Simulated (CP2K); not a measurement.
# Several settings converged on PdIn (P4mm, 2 atoms in the cell)

```xyz
2
Lattice="3.2597 0.0000 0.0000 0.0000 3.2597 0.0000 0.0000 0.0000 3.2597" Properties=species:S:1:pos:R:3 pbc="T T T"
In     1.6299     1.6299     1.6799
Pd     0.0000     0.0000     0.0000
```

Base method: PBE, GPW, DZVP-MOLOPT-SR-GTH basis, GTH-PBE potentials (GTH_POTENTIALS) run with CP2K.

Base settings: CUTOFF = 500 Ry; REL_CUTOFF = 50 Ry; SMEAR/METHOD = GAUSSIAN; SIGMA = 0.1 eV; KPOINTS/SCHEME = MONKHORST-PACK 5 5 5; XC_FUNCTIONAL = PBE; In/BASIS_SET = DZVP-MOLOPT-SR-GTH-q13; In/POTENTIAL = GTH-PBE-q13; Pd/BASIS_SET = DZVP-MOLOPT-SR-GTH-q18; Pd/POTENTIAL = GTH-PBE-q18.

**The k-point mesh**

Moved along: GAMMA_CENTERED.

The second cell is the first with its lattice scaled by 0.98.

Only quantities that move along the ladder and can be compared are tabulated.

```tsv
KPOINTS/SCHEME	free energy less the last step's (meV/atom)	energy of the compressed cell less the first (meV/atom)	pressure (GPa)	largest difference of a force vector from the last step's (eV/Å)
MONKHORST-PACK 2 2 2	-28.50	50.46	2.76	0.048
MONKHORST-PACK 3 3 3	87.82	69.55	5.91	0.012
MONKHORST-PACK 4 4 4	4.60	76.54	6.95	0.016
MONKHORST-PACK 5 5 5	2.40	79.41	7.46	0.001
MONKHORST-PACK 6 6 6	14.13	75.30	6.92	0.002
MONKHORST-PACK 7 7 7	-6.64	74.55	6.90	0.002
MONKHORST-PACK 8 8 8	-0.67	73.92	6.62	0.000
MONKHORST-PACK 10 10 10	0.00	75.31	6.89	0.000
```

Coarsest KPOINTS/SCHEME that holds the energy of the compressed cell less the first within 2 meV/atom: not settled: the last two steps still differ by 1.4 meV/atom, over half the tolerance, so the ladder does not show it.

Coarsest KPOINTS/SCHEME that holds the free energy within 5 meV/atom of the last step, with all finer ones: MONKHORST-PACK 8 8 8; the step before is off by 6.6 meV/atom.

Coarsest KPOINTS/SCHEME that holds the forces within 0.02 eV/Å of the last step, with all finer ones: MONKHORST-PACK 3 3 3; the step before is off by 0.048 eV/Å.

**The k-point mesh at a smearing width of 0.05 eV**

In this ladder: SIGMA = 0.05 eV. Moved along: GAMMA_CENTERED.

The second cell is the first with its lattice scaled by 0.98.

Only quantities that move along the ladder and can be compared are tabulated.

| KPOINTS/SCHEME | free energy less the last step's (meV/atom) | energy of the compressed cell less the first (meV/atom) | pressure (GPa) | largest difference of a force vector from the last step's (eV/Å) |
|---|---|---|---|---|
| MONKHORST-PACK 4 4 4 | 8.78 | 76.62 | 6.94 | 0.016 |
| MONKHORST-PACK 5 5 5 | 5.01 | 79.42 | 7.46 | 0.001 |
| MONKHORST-PACK 6 6 6 | 16.11 | 75.41 | 6.96 | 0.003 |
| MONKHORST-PACK 8 8 8 | 2.95 | 73.80 | 6.62 | 0.000 |
| MONKHORST-PACK 9 9 9 | 6.96 | 74.54 | 6.69 | 0.002 |
| MONKHORST-PACK 11 11 11 | 0.00 | 73.64 | 6.60 | 0.000 |

Coarsest KPOINTS/SCHEME that holds the energy of the compressed cell less the first within 2 meV/atom of the last step, with all finer ones: MONKHORST-PACK 6 6 6; the step before is off by 5.8 meV/atom.

Coarsest KPOINTS/SCHEME that holds the free energy within 2 meV/atom: not settled: the last two steps still differ by 7.0 meV/atom, over half the tolerance, so the ladder does not show it.

Coarsest KPOINTS/SCHEME that holds the pressure within 0.5 GPa of the last step, with all finer ones: MONKHORST-PACK 6 6 6; the step before is off by 0.86 GPa.

**The width of Gaussian smearing**

In this ladder: KPOINTS/SCHEME = MONKHORST-PACK 8 8 8; GAMMA_CENTERED = T.

Narrow widths need finer meshes than wide ones, so the last steps can hold mesh noise.

Only quantities that move along the ladder and can be compared are tabulated; pressure and forces are left out, as mesh noise rules them at narrow widths.

| SIGMA | free energy less the last step's (meV/atom) | energy extrapolated to zero width less the last step's (meV/atom) |
|---|---|---|
| 1 eV | -80.33 | -1.25 |
| 0.5 eV | -18.28 | -1.98 |
| 0.3 eV | -4.78 | -1.15 |
| 0.2 eV | 0.00 | 0.00 |

Widest SIGMA that holds the free energy within 2 meV/atom: not settled: the last two steps still differ by 4.8 meV/atom, over half the tolerance, so the ladder does not show it.

Widest SIGMA that holds the energy extrapolated to zero width within 1 meV/atom: not settled: the last two steps still differ by 1.1 meV/atom, over half the tolerance, so the ladder does not show it.

The extrapolation to zero width removes most of the smearing's effect on the energy.

On the base run: the starting cell has typed, rounded lattice constants, without a prior relaxation at this level. Its lattice was rescaled by up to half a per cent. One atom was moved a little off its site on purpose. Spin polarisation is off. Values carry the incompleteness of an atom-centred basis. In the base run, with a pressure of about 7 GPa the cell is away from its equilibrium volume at this level. Without a gap this mesh is coarse (it stands for a supercell whose shortest vector is 16 Å).

Left out of this page: 2 runs of the series outside the window shown, repeating another row's setting, or not comparable.
